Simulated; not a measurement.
Cubic perovskite KMgF₃ was calculated with HSE06 (PAW).

Settings: plane-wave cutoff 460 eV, 6×6×6 k mesh, Fermi–Dirac smearing 0.01 eV, scalar-relativistic PAW data made under PBE.

Computed points:

| V (Å³/atom) | E − E_lowest (meV/atom) |
|---|---|
| 12.187 | 8.63 |
| 12.508 | 2.20 |
| 12.828 | 0.00 |
| 13.063 | 0.76 |
| 13.470 | 6.19 |

**Question.** Estimate the bulk modulus and its pressure derivative from these points.

**Answer.** V0 = 12.852 Å³/atom, B0 = 73.0 GPa, B′ = 4.4 (fit to the energies at full precision).

Measured, for comparison: bulk modulus 75.1 GPa (room temperature, not corrected to a static lattice, sources range from 71.2 to 75.1; as tabulated in Vaitheeswaran et al. (2007), arXiv:cond-mat/0703621); equilibrium volume per atom 12.70 Å³/atom (room temperature, not corrected to a static lattice; as tabulated in Vaitheeswaran et al. (2007), arXiv:cond-mat/0703621). Computed less measured: bulk modulus -2.8 % (inside the range of the sources held), equilibrium volume per atom +1.2 %.

Note: the relaxation could not lower the start's symmetry, so the cell can be a saddle point above a distorted one.

Computed values are for the static lattice.
